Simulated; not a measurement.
## A computed series for HgS: pressure series

Start from HgS in the zinc blende structure (space group F-43m, No. 216; a = 5.928 Å).

Cell and atoms are relaxed at each pressure.

Computed with r2SCAN, scalar-relativistic without spin-orbit coupling.

| pressure (GPa) | volume per atom (Å³/atom) |
|---|---|
| -2 | 27.036 |
| -1 | 26.513 |
| 0 | 26.045 |
| 0.3 | 25.914 |
| 0.7 | ? |
| 1.5 | 25.425 |
| 3 | 24.883 |
| 5 | 24.241 |
| 10 | 22.960 |

Fit the third-order Birch–Murnaghan form P(V) = (3B₀/2)[(V₀/V)^(7/3) − (V₀/V)^(5/3)]·[1 + (3/4)(B₀′ − 4)((V₀/V)^(2/3) − 1)] (squares taken in P) to the rows shown and predict the withheld row.

Least squares on the printed values gives V₀ = 26.047 Å³/atom, B₀ = 58.7 GPa, B₀′ = 4.7; this predicts 25.746 Å³/atom, and the run gives 25.744 Å³/atom, 0.002 lower.

The mesh was chosen for an insulator and is coarse for the gapless case. Load acts through the strain it causes; cell and atoms are relaxed under it. Whether these cells are dynamically stable was not tested. Tetrahedral semiconductors of this kind turn to denser phases somewhere between about 1 and 50 GPa; those were not computed, so compressed cells here can lie past the real transition. The final runs are not spin-polarised.
